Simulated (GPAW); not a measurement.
A short convergence ladder for BiSb (R3m, 2 atoms in the cell)

```yaml
crystal:
  lattice:
    - [2.21516, 1.27893, 3.95527]
    - [-2.21516, 1.27893, 3.95527]
    - [0.00000, -2.55785, 3.95527]
  atoms:
    - { symbol: Sb, position: [0.76803, 0.76803, 0.76803] }
    - { symbol: Bi, position: [0.23196, 0.23196, 0.23196] }
```

Base method: LDA (Perdew-Wang 92), LCAO dzp, GPAW PAW datasets LDA (gpaw-data 1.0.1) (GPAW 25.7.0).

Base settings: mode = lcao; h = 0.2 Å; basis = dzp; xc = LDA; kpts = 3 3 3; mesh shift (steps) = 0 0 0; occupations.name = fermi-dirac; occupations.width = 0.1 eV; convergence.density = 1e-05 e/electron; convergence.energy = 1e-05 eV/electron.

**The force threshold of a relaxation**

On BiSb (R3m, 2 atoms in the cell): one atom moved by 0.15 angstrom.

In this ladder: optimizer = BFGS.

The mesh stays at the base's, so the ladder's end is converged at best in this setting alone.

Only quantities that move along the ladder and can be compared are tabulated.

| fmax | free energy less the last step's (meV/atom) | largest force left (eV/Å) | relaxation steps |
|---|---|---|---|
| 0.2 eV/Å | 0.23 | 0.0191 | 2 |
| 0.05 eV/Å | 0.23 | 0.0191 | 2 |
| 0.02 eV/Å | 0.23 | 0.0191 | 2 |
| 0.001 eV/Å | 0.00 | 0.0004 | 26 |

Coarsest fmax that holds the largest force left within 0.01 eV/Å: not settled: the last two steps still differ by 0.019 eV/Å, over half the tolerance, so the ladder does not show it.

Coarsest fmax that holds the free energy within 0.2 meV/atom: not settled: the last two steps still differ by 0.23 meV/atom, over half the tolerance, so the ladder does not show it.

Two neighbours can agree and both be off: 0.2 eV/Å and 0.05 eV/Å differ by 0.00 meV/atom in the free energy, yet lie about 0.23 meV/atom from the last step. They agree because both runs stop at the same geometry. The drop at the last step is too large for the small forces left to explain by a better Sb–Bi distance. It most likely comes from the whole crystal sliding across the real-space grid (the egg-box effect at h = 0.2 Å), which also draws out the relaxation, so it is no measure of what a tighter fmax gains physically.

On the base run: the starting cell comes from a database of computed structures (which also holds hypothetical and non-ambient phases and stackings), without a prior relaxation at this level. Its lattice was rescaled by up to half a per cent. Values carry the incompleteness of an atom-centred basis.
